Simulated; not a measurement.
# Cs2SnI6: response to strain

The parent structure is Cs₂SnI₆ (space group Fm-3m, No. 225; a = 11.550 Å). Axes: x, y, z lie along the cube axes.

Strains are applied to the cell and any free atomic positions relax; under biaxial strain the out-of-plane vector relaxes too.

Method: PBEsol/PAW, scalar-relativistic without spin-orbit coupling.

Notes on the quantities. energy relative to the base: free energy F; pressure: mean of the normal stresses, compression positive.

| change | energy relative to the base | pressure | volume per atom |
|---|---|---|---|
| base | 0 meV/atom | 0.0 GPa | 42.80 Å³ |
| biaxial strain −3.75 %, plane normal [111], relaxed out of plane | … | … | 40.49 Å³ |
| uniaxial strain ε_yy = +0.36 % | 0.0 meV/atom | 0.0 GPa | 42.96 Å³ |
| uniaxial strain ε_zz = −0.80 % | +0.2 meV/atom | 0.1 GPa | 42.46 Å³ |
| tensor shear ε_xy = −2.97 % | … | 0.1 GPa | 42.76 Å³ |
| tensor shear ε_xy = −3.54 % | … | 0.1 GPa | 42.75 Å³ |

Task: What belongs in the blanks?

Result: 
- biaxial strain −3.75 %, plane normal [111], relaxed out of plane, energy relative to the base: +12 meV/atom
- biaxial strain −3.75 %, plane normal [111], relaxed out of plane, pressure: 0.9 GPa
- tensor shear ε_xy = −2.97 %, energy relative to the base: +3.8 meV/atom
- tensor shear ε_xy = −3.54 %, energy relative to the base: +5.4 meV/atom

Whether these cells are dynamically stable was not tested. All final runs are without spin polarisation.
